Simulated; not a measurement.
The reference is AgCl in the rock salt structure (space group Fm-3m, No. 225).

```yaml
crystal:
  lattice:
    - [0.00000, 2.72373, 2.72373]
    - [2.72373, 0.00000, 2.72373]
    - [2.72373, 2.72373, 0.00000]
  atoms:
    - { symbol: Cl, position: [0.00000, 0.00000, 0.00000] }
    - { symbol: Ag, position: [0.50000, 0.50000, 0.50000] }
```

Cartesian axes are those of the cell as printed.

Calculations: DFT with PBEsol, PAW potentials and a 420 eV plane-wave cutoff, no SOC.

Base values:

```
Quantity                      Value
-------------------  --------------
Smallest direct gap         3.03 eV
Band gap                    0.72 eV
Electron mass        0.25 mₑ (at Γ)
```

It is then changed as follows: compressive biaxial strain of 1.37 % in the plane normal to [111], as in epitaxy on a mismatched substrate; the out-of-plane cell vector and the atoms relax.

**Question.** How does this affect the smallest direct gap?

**Answer.** The smallest direct gap grows by 0.03 eV (3.03 eV → 3.06 eV).

**Question.** What happens to the energy relative to the base?

**Answer.** The energy goes up by 0.6 meV/atom.

**Question.** What happens to the ratio −ε⊥/ε∥?

**Answer.** The ratio −ε⊥/ε∥ is 1.69.

**Question.** What does the calculation give for the band gap after the change?

**Answer.** The band gap shrinks by 0.04 eV to 0.68 eV.

**Question.** What does the calculation give for the electron mass after the change?

**Answer.** The electron mass stays 0.25 mₑ (at Γ).

Effective masses come from finite differences of ±0.01 Å⁻¹. No phonon test of stability was made.
